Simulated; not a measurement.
## BeS: energy against volume

BeS (zinc blende, F-43m, 14.492 Å³/atom at rest, cube axes along x, y and z) under an equal strain ε along all three axes. PBE in a plane-wave DFT program (PAW, default set), 420 eV, 12×12×12 Γ-centred mesh, Fermi-Dirac smearing 0.05 eV; ions are relaxed within the symmetry of each cell.

Here V stands for volume and E for E less E0.

| volume (Å³/atom) | E less E0 (meV/atom) | pressure (GPa) |
|---|---|---|
| 13.640 | 15.99 | 6.31 |
| 13.850 | 8.87 | 4.59 |
| 14.062 | 3.88 | 2.96 |
| 14.276 | 0.96 | 1.44 |
| 14.492 | 0.00 | 0.00 |
| 14.711 | 0.94 | -1.35 |
| 14.931 | 3.69 | -2.62 |
| 15.154 | 8.18 | -3.82 |
| 15.379 | 14.33 | -4.93 |
| 15.836 | ? | ? |

Fit E of the 9 rows that show it with the third-order Birch-Murnaghan form, a cubic in V^(-2/3). With u = V^(-2/3) - 0.168, the rows have u = 0.007169, 0.005394, 0.003647, 0.001927, 0.000234, -0.001440, -0.003080, -0.004702, -0.006298. Least squares gives E = 0.022 - 157.68·u + 334335·u² - 222297·u³. Residuals (row less fit): -0.003, 0.006, -0.003, 0.002, -0.003, -0.003, 0.004, 0.002, -0.002; standard error 0.004 (degrees of freedom: 5). Its minimum lies at u = 0.000236, so V0 = (0.168236)^(-3/2) = 14.49. There d²E/du² = 668400 and d³E/du³ = -1334000, so B0 = (4/9) × 14.49^(-7/3) × 668400 × 0.160218 = 93.0 GPa (the last factor turns the table's units into GPa).

Q: What does the fit predict for E at V = 15.836, and how far is the calculated value from it?

A: u = -0.009424, so E = 0.022 - 157.68 × (-0.009424) + 334335 × (-0.009424)² - 222297 × (-0.009424)³ = 31.387 meV/atom. The calculation gives 31.36 meV/atom, 0.027 meV/atom below the prediction (0.1 % of the range of E in the table). The row lies outside the fitted rows, so this is an extrapolation. The fitted rows scatter only by rounding.

Other structures, which can take over under pressure, weren't tried. Rows are the converged runs of the series near zero and its far end; series whose fitted rows scatter by over a few per cent of the range, as at a crossing or softening among them, aren't shown in this form.
